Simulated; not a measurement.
Amorphous tantalum oxide (Ta₁₆O₃₉), 55 atoms at 7.29 g/cm³, one PBE-relaxed geometry, zone centre. Methods: PBE, scalar-relativistic without spin-orbit coupling; r2SCAN, scalar-relativistic without spin-orbit coupling. Plane waves to 420 eV (r2SCAN 500 eV). The usual formal charges leave 2 electrons over, so the level spacing at the Fermi energy parts defect or band states and needn't be the band gap. So small a spacing is comparable to the bands' dispersion over the mesh, so it is a value of this cell and mesh. The higher rungs were started with moments on some atoms, which died out.

A CHGNet melt-quench gave the starting glass, which DFT then relaxed. O atoms were pushed apart under 1.9 Å during the dynamics, to hinder bonds among them. The hot cell started wider than the set density and was brought back towards it in steps. It is the lowest in DFT energy of 2 quenches. It is a model cell: composition and starting density were chosen by hand, and all elements were melted together. No dispersion term was used. Its density started from a set value of 7.29 and ended at 7.29 g/cm³. The simulated quench (nominally 380 K/ps over its main leg) is rapid and tends to freeze in more defects than a deposited or slowly cooled glass has. A cell of this size samples the disorder only roughly. The volume was held where the preparation left it and the shape relaxed, at a PBE pressure of 2.6 GPa. Stress components on the final sampling reach 2.7 GPa. On a 2×2×2 Γ-centred mesh force components of up to 0.38 eV/Å stay, since the relaxation ran on the zone centre alone.

The relaxation ran on the zone centre alone. At PBE the level spacing at the Fermi energy is 0.24 eV on a 2×2×2 Γ-centred mesh, and the spacing at the zone centre alone 0.46 eV.

What zone-centre spacing does r2SCAN give, roughly?

0.52 eV (+0.06 eV against PBE).

The highest filled and the lowest empty state spread over these numbers of atoms (participation numbers): PBE: 13.7 and 20.9; r2SCAN: 12.4 and 21.3.
